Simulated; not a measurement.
Pressure series in CsPbCl3

Take CsPbCl3 in the cubic perovskite structure (space group Pm-3m, No. 221; a = 5.736 Å) as the base.

Cell and atoms are relaxed at each pressure.

All numbers come from DFT with PBE, PAW potentials and a 420 eV plane-wave cutoff, no spin-orbit coupling.

```csv
variant,band gap,hole mass,width of the top valence band
base,2.21 eV,0.22 mₑ (at R),2.05 eV
pressure −2 GPa,2.55 eV,0.30 mₑ (at R),1.31 eV
pressure −1 GPa,2.38 eV,0.25 mₑ (at R),1.71 eV
pressure 0.3 GPa,2.16 eV,0.21 mₑ (at R),2.14 eV
pressure 0.7 GPa,2.10 eV,0.20 mₑ (at R),2.26 eV
pressure 1.5 GPa,1.97 eV,0.19 mₑ (at R),2.48 eV
pressure 3 GPa,1.75 eV,0.16 mₑ (at R),2.85 eV
pressure 5 GPa,1.48 eV,0.13 mₑ (at R),3.29 eV
pressure 7.5 GPa,1.16 eV,0.10 mₑ (at R),3.76 eV
pressure 10 GPa,0.87 eV,0.078 mₑ (at R),4.19 eV
```

Spin-orbit coupling, missing from the scalar runs, can matter with Pb. Load acts through the strain it causes; cell and atoms are relaxed under it. Effective masses come from finite differences of ±0.01 Å⁻¹. Stability against distortions was not tested. No other phases were tried under pressure. Many cubic perovskites are stable only at high temperature; tilts and polar distortions were not tested. This is not the structure that CsPbCl3 has at room temperature and ambient pressure.
